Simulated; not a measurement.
## Effective masses and thermopower of ZnS under load (space group P6_3mc)

Given:

```
CELL_PARAMETERS angstrom
      3.64978     0.00000     0.00000
     -1.82489     3.16081     0.00000
      0.00000     0.00000     6.02083
ATOMIC_POSITIONS crystal
  Zn 0.33333 0.66667 0.00127
  Zn 0.66667 0.33333 0.50127
  S  0.33333 0.66667 0.37373
  S  0.66667 0.33333 0.87373
```

These are PBEsol with spin-orbit coupling, rigid bands (plane waves, PAW) values and carry that method's errors. Condition of this run: hydrostatic pressure 10 GPa (the target of the relaxation). Geometry: cell and atoms relaxed with PBEsol, then loaded as said.

```json
{
 "band_gap": "2.58 eV",
 "electron conductivity mass (300 K, dilute)": "0.22 (x), 0.22 (y), 0.177 (z) mₑ",
 "hole conductivity mass (300 K, dilute)": "0.91 (x), 0.91 (y), 1.39 (z) mₑ",
 "effective density of states N_c (300 K)": "2.2e18 cm⁻³",
 "effective density of states N_v (300 K)": "2.9e19 cm⁻³",
 "density_of_states_mass_electrons": "0.200 mₑ",
 "density_of_states_mass_holes": "1.09 mₑ",
 "Seebeck coefficient, n-type 1e19 cm⁻³, 300 K": "-115 μV/K",
 "Seebeck coefficient, p-type 1e19 cm⁻³, 300 K": "345 μV/K"
}
```

Rigid bands; masses and Seebeck coefficients take one relaxation time τ for all states and one kind of carrier; polarons and phonon drag are left out.

ZnS under load (space group P6_3mc) is not the form stable at room temperature and pressure; it is a metastable, high-pressure, high- or low-temperature or hypothetical form.
